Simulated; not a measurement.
# Step by step: surface energy of the CaF2(111) slab, the mean of its two faces

Consider the surface energy of the CaF2(111) slab, the mean of its two faces. Reaction: 6 CaF2 (fluorite) → cell A.

A: a slab of CaF2 (fluorite, Fm-3m) cut along (111), 18 atoms, hexagonal cell of 3.90 Å (13.2 Å²), symmetry P-3m1 within 0.02 Å, 17.5 Å thick under 16 Å of vacuum, in-plane vectors held at the crystal's; planes from bottom to top: (F | Ca | F) × 6; all atoms within 0.5 Å of the crystal's sites, in a cell too small to show a reconstruction; spin state with PBE: run without spin.

The program with PAW potentials; structures come from PBE relaxations, nuclei static, no net charge. The program runs with its PAW set soft_1. Other levels take these structures. The lattices are those relaxed with PBE, so at other levels the solids can be strained, which adds to the spread. A dispersion term (D3(BJ), or D4 for r2SCAN) was computed beside these levels and is taken off wherever the name lacks it.

Total energies of the cells in eV, at zero smearing width. They compare only within one column; the weights balance every element.

```
cell               atoms  weight           PBE        PBEsol
-----------------  -----  ------  ------------  ------------
A: CaF2(111) slab     18      +1  -20638.30489  -20404.47402
CaF2 (fluorite)        3      −6   -3439.81920   -3400.87151
```

PBE: (-20638.30489) − 6 × (-3439.81920) = 0.6103 eV; dividing by 2 × 13.152 Å² and converting at 16.022 J/m² per eV/Å² gives 0.37 J/m².

PBEsol: (-20404.47402) − 6 × (-3400.87151) = 0.7550 eV; dividing by 2 × 13.152 Å² and converting at 16.022 J/m² per eV/Å² gives 0.46 J/m².
